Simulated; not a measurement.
```
CELL_PARAMETERS angstrom
      1.35872    -7.07324    -4.30459
     -1.36212     7.07373    -4.30648
      6.80938     2.35865     4.30809
ATOMIC_POSITIONS crystal
  Ru 0.54261 0.37809 0.16713
  Ru 0.29321 0.50026 0.04266
  Ru 0.79147 0.00050 0.04212
  Rh 0.29139 0.00046 0.54132
  Ru 0.53974 0.62205 0.41559
  Ru 0.04342 0.12556 0.41529
  Ru 0.28926 0.74609 0.29186
  Rh 0.79458 0.25167 0.29025
  Ru 0.03888 0.87359 0.16501
  Ru 0.54504 0.12770 0.91887
  Rh 0.29184 0.25008 0.79195
  Ru 0.54294 0.87448 0.66710
  Rh 0.04179 0.37492 0.66715
  Ru 0.79029 0.49984 0.54027
  Rh 0.04009 0.62464 0.91785
  Ru 0.79114 0.75096 0.79283
  Rh 0.45721 0.12472 0.33189
  Ru 0.20706 0.24891 0.20676
  Ru 0.70849 0.74971 0.20789
  Rh 0.20925 0.75176 0.70826
  Ru 0.46149 0.37875 0.58390
  Ru 0.95454 0.87215 0.58341
  Ru 0.21204 0.50198 0.45865
  Rh 0.70656 0.99597 0.45749
  Ru 0.95701 0.62513 0.33168
  Ru 0.45799 0.87392 0.08298
  Ru 0.20749 0.00043 0.95848
  Ru 0.46230 0.62780 0.83433
  Ru 0.95629 0.12267 0.83560
  Ru 0.70713 0.24944 0.70988
  Ru 0.95917 0.37432 0.08238
  Ru 0.70828 0.50145 0.95918
```

Method: PBE (plane waves to 420 eV, PAW). Scalar-relativistic, without spin–orbit coupling; the runs are not spin-polarised. Its k-point mesh 5×5×5, Fermi–Dirac width 0.05 eV.

### Question
The cell above is relaxed with this method. Work out from its lattice vectors and positions the composition and order of the alloy, its volume per atom and its bond lengths.

### Answer
A 32-atom cell of (Ru,Rh) started in the hexagonal close-packed structure, site fractions Ru 0.750, Rh 0.250, short-range order 0.00 among the nearest mixed sites of the first mixed sublattice (0 is random, a negative value favours unlike neighbours), space group P1 at the end.
```
Quantity                                                                                           Value
---------------------------------------------------------  ---------------------------------------------
volume per atom                                                                                 13.82 Å³
Ru–Ru bonds (within 1.22 times the sum of covalent radii)  2.688 Å on average, from 2.626 to 2.747 (108)
Rh–Ru bonds (within 1.22 times the sum of covalent radii)   2.702 Å on average, from 2.648 to 2.752 (72)
Rh–Rh bonds (within 1.22 times the sum of covalent radii)   2.704 Å on average, from 2.659 to 2.744 (12)
```
